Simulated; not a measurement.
Take K in the bcc (W type) structure (space group Im-3m, No. 229; a = 5.288 Å; relaxed with 0.1 eV smearing) as the base. Axes: x, y, z lie along the cube axes.

Method: PBE, scalar-relativistic without spin-orbit coupling, earlier PAW set.

Before the change:

- Pressure: 0.0 GPa

The change: uniaxial strain ε_yy = −3.16 %, all other strain components held at zero, atoms relaxed at fixed cell.

Problem. Estimate the effect on the energy relative to the base.

Solution. The energy rises by 1.0 meV/atom.

Problem. What does the calculation give for the pressure after the change?

Solution. The pressure (mean of the normal stresses, compression positive) stays essentially unchanged (0.0 GPa against 0.1 GPa).

No phonon test of stability was made.
